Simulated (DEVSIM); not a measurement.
System: Ru/ZrO2/p-Ge capacitor, at 400 K.

Layer 1 from the left is ZrO2, thickness (nm) 2.40. Layer 2 from the left is Ge, thickness (nm) 8000, Na (cm⁻³) 5.5e15.

Metal gate on the left, work function 4.7 eV. Fixed charge at the semiconductor interface 0 cm⁻² (in units of +e); interface traps 1e11 cm⁻² eV⁻¹, uniform in energy, neutral level at 0.7 of the gap above the valence band.

Constants are typed, rounded textbook-type inputs, not results; the design itself was drawn at random and stands for no fabricated device. Values at 300 K; Nc and Nv go as T^1.5, mobilities as T to minus their exponent, the gap by Varshni's rule with the affinity fixed.

ZrO2: gap (eV) 5.7, affinity (eV) 2.6, permittivity 25. Ge: gap (eV) 0.664, affinity (eV) 4, permittivity 16, Nc (cm⁻³) 1.04e19, Nv (cm⁻³) 6e18, Varshni α (eV/K) 0.000477, Varshni β (K) 235.

Simulated with DEVSIM: 1D Poisson equation in equilibrium, Boltzmann statistics, complete ionisation; no quantum confinement or tunnelling. Metal contacts follow the ideal Schottky-Mott rule: no Fermi-level pinning, no interface dipoles.

Task: What does the simulation give for the threshold voltage (band bending 2φF)?

Result: threshold voltage (band bending 2φF) 0.43 V.
